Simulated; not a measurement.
# Mo: energy against strain

Mo (bcc, Im-3m, 15.794 Å³/atom at rest) under an equal strain ε in the (001) plane with the normal axis free, as in a coherent film. PBE in a plane-wave DFT program (PAW, default set), 420 eV, 29×29×29 Γ-centred mesh, Fermi-Dirac smearing 0.10 eV; ions are relaxed within the symmetry of each cell.

Here s stands for strain and y for E less E0.

| strain (%) | E less E0 (meV/atom) |
|---|---|
| -3.00 | ? |
| -1.50 | 11.53 |
| -1.00 | 5.05 |
| -0.50 | 1.23 |
| 0.00 | 0.00 |
| 0.50 | 1.29 |
| 1.00 | 5.00 |
| 1.50 | 11.07 |

Using a parabola, estimate the missing y at s = -3.00 from the other rows, showing the fit.

Least squares gives y = 0.003 - 0.1014·s + 5.0210·s². Residuals (row less fit): 0.078, -0.075, -0.079, -0.003, 0.082, 0.077, -0.078; standard error 0.096 (degrees of freedom: 4). Twice the quadratic coefficient over the volume, 2 × 5.0210 meV × 10⁴ × 0.1602 / 15.794 Å³, is twice the biaxial elastic modulus of this plane = 1019 ± 8 GPa. At the withheld row, y = 0.003 - 0.1014 × (-3.0) + 5.0210 × (-3.0)² = 45.496 meV/atom. The calculation gives 47.36 meV/atom, 1.864 meV/atom above the prediction (3.9 % of the range of y in the table). The row lies outside the fitted rows, so this is an extrapolation. From the scatter of the fitted rows alone, a prediction at this place has a standard error of 0.367 meV/atom, so the miss is 5.1 times that.

One order more, fitted to all 13 runs of the series, follows each within 0.05, so the miss is the next term of a smooth law. In a metal these values are sensitive to mesh and smearing; energies are taken to zero smearing, stresses follow the free energy. Rows are the converged runs of the series near zero and its far end; series whose fitted rows scatter by over a few per cent of the range, as at a crossing or softening among them, aren't shown in this form. Most that stay on the fit to the last digits aren't either.
